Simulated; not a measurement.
A structure of (Hf,Zr,Ce)OO alloy cell CeHf2Zr5O16 (polar orthorhombic (Pca2_1) start) off equilibrium:

```
CELL_PARAMETERS angstrom
     -0.01047     5.13562     5.16356
     -0.00660    -5.16459     5.19237
      5.36815    -5.15212     0.00556
ATOMIC_POSITIONS crystal
  Ce 0.25578 0.97789 0.02347
  Zr 0.76882 0.47350 0.03091
  Hf 0.21973 0.52085 0.96746
  Zr 0.71771 0.02023 0.96757
  Zr 0.73982 0.00664 0.46737
  Zr 0.23688 0.49869 0.47007
  Zr 0.75159 0.49403 0.53078
  Hf 0.25241 0.98173 0.53409
  O  0.40958 0.98283 0.37324
  O  0.90971 0.46252 0.37374
  O  0.22990 0.65894 0.63392
  O  0.74555 0.15275 0.64729
  O  0.53718 0.33908 0.13108
  O  0.03126 0.82547 0.14091
  O  0.08764 0.31512 0.85820
  O  0.58625 0.79029 0.86955
  O  0.83905 0.65382 0.73080
  O  0.34441 0.14713 0.71818
  O  0.90160 0.09428 0.26853
  O  0.39817 0.58379 0.27072
  O  0.11203 0.87105 0.76019
  O  0.61300 0.37736 0.76934
  O  0.63920 0.85645 0.24017
  O  0.12475 0.36754 0.22243
```

Method: PBE (plane waves to 420 eV, PAW). Spin–orbit coupling is left out; the runs are not spin-polarised; cerium has no Hubbard term. Its k-point mesh 4×4×4, Fermi–Dirac width 0.01 eV.

Task: What forces act on the atoms (eV/Å, in the order given), and what is the pressure?

Result: 
| atom | Fx | Fy | Fz |
|---|---|---|---|
| Ce1 | -0.053 | -0.101 | -0.087 |
| Zr2 | 0.021 | -0.044 | -0.008 |
| Hf3 | 0.039 | 0.023 | 0.189 |
| Zr4 | -0.113 | -0.007 | -0.147 |
| Zr5 | -0.083 | -0.002 | 0.003 |
| Zr6 | 0.011 | -0.073 | -0.112 |
| Zr7 | -0.083 | 0.076 | -0.026 |
| Hf8 | -0.065 | -0.071 | 0.078 |
| O9 | -0.047 | 0.268 | 0.220 |
| O10 | -0.006 | -0.106 | -0.028 |
| O11 | -0.108 | 0.376 | -0.140 |
| O12 | 0.083 | 0.037 | 0.085 |
| O13 | 0.213 | 0.197 | 0.051 |
| O14 | 0.155 | -0.117 | -0.098 |
| O15 | -0.195 | -0.022 | -0.160 |
| O16 | 0.198 | 0.181 | 0.101 |
| O17 | -0.176 | -0.136 | -0.151 |
| O18 | -0.093 | -0.047 | 0.374 |
| O19 | -0.110 | -0.177 | -0.182 |
| O20 | 0.315 | -0.087 | 0.077 |
| O21 | -0.051 | -0.179 | -0.112 |
| O22 | 0.060 | 0.034 | 0.034 |
| O23 | 0.095 | 0.164 | 0.175 |
| O24 | -0.010 | -0.185 | -0.137 |

Pressure: -1.40 GPa.
